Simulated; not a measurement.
Start from Fe2Si (space group P-3m1, No. 164; ferromagnetic; a cell from a computed database, its experimental status unchecked).

```
Fe2Si
1.0
    3.88317     0.00000     0.00000
   -1.94159     3.36293     0.00000
    0.00000     0.00000     4.77618
Fe Si
4 2
Direct
  0.33333   0.66667   0.67724
  0.66667   0.33333   0.32276
  0.00000   0.00000   0.50000
  0.00000   0.00000   0.00000
  0.66667   0.33333   0.82028
  0.33333   0.66667   0.17972
```

Cartesian axes are those of the cell as printed.

Level of theory: plane-wave PAW DFT at the PBEsol level (unnamed code 420 eV), no spin-orbit coupling, earlier PAW set.

For the base:

The shortest interatomic distance is 2.344 Å and the pressure comes out as 0.0 GPa.

One thing is altered: the cell is stretched by 5.57 % along y with no lateral relaxation; the atoms relax in the strained cell.

What does the calculation give for the shortest interatomic distance and pressure after the change?

The shortest interatomic distance rises by 0.027 Å, from 2.344 Å to 2.371 Å; the pressure (mean of the normal stresses, compression positive) goes from zero to -11.8 GPa.

The magnetic state is the one reached from the starting moments; the real material's order can differ, and small cells can't hold many antiferromagnetic ones. Whether these cells are dynamically stable was not tested.
